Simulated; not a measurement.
# What a tighter setting buys: vacuum between outermost atoms (Å), a sheet of ZrS2 (3 atoms in the cell)

```
ZrS2
1.0
    3.58113     0.00000     0.00000
   -1.79056     3.10135     0.00000
    0.00000     0.00000    16.94733
Zr S
1 2
Direct
  0.00000   0.00000   0.50000
  0.33333   0.66667   0.58696
  0.66667   0.33333   0.41304
```

Method: PBE, harder PAW files (source: dft) (plane waves).

Base settings: basis.ecutwfc = 510 eV; kpoints.mp_grid.grid = 7 7 1; hamiltonian.xc = pbe; hamiltonian.pseudopotentials = {kind: paw, source: dft}; scf.occupations.method = fermi_dirac; scf.occupations.width = 0.1 eV.

Misses are taken against the tightest run, 28.0, which need not be fully converged itself. The energy is the free energy per atom.

The count of work is k-points × plane waves × bands × iterations; it is no time, and leaves out set-up, grids and terms that scale otherwise. 

The starting cell was generated: these elements placed on a structure prototype, without a prior relaxation; it need not be a known phase or ordering of this composition. Its lattice was rescaled in the plane by a random factor within 2.5 % of one.

The runs (vacuum between outermost atoms (Å)): 3.0 | 4.0 | 5.0 | 6.0 | 8.0 | 10.0 | 12.0 | 14.0 | 15.0 | 18.0 | 22.0 | 28.0.

### Question
Which is the coarsest setting among those run that, with all tighter ones, holds the energy within 20 meV/atom of the reference, and what does it save?

### Answer
4.0, off by 3.3 meV/atom; it needs 0.22 of the reference's count of work.

### Question
Which is the coarsest setting among those run that, with all tighter ones, holds the energy within 1 meV/atom of the reference, and what does it save?

### Answer
8.0, off by 0.18 meV/atom; it needs 0.35 of the reference's count of work.

### Question
What does the step from 3.0 to 10.0 buy?

### Answer
It takes the miss in the energy from 35 to 0.02 meV/atom, for 2.4 times the count of work.

```tsv
vacuum between outermost atoms (Å)	energy less reference (meV/atom)	largest difference in the force on any atom (eV/Å)	gap on the mesh less reference (eV)	count of work / reference
3.0	-35.46	0.049	0.065	0.17
4.0	-3.35	0.009	0.041	0.22
5.0	2.05	0.006	0.013	0.26
6.0	1.39	0.003	0.003	0.29
8.0	0.18	0.000	0.000	0.35
10.0	0.02	0.000	0.000	0.42
12.0	0.00	0.000	0.000	0.48
14.0	0.00	0.000	0.000	0.55
15.0	0.00	0.000	0.000	0.58
18.0	0.00	0.000	0.000	0.67
22.0	0.00	0.000	0.000	0.81
28.0	0.00	0.000	0.000	1.0
```

Keys are those of the program.
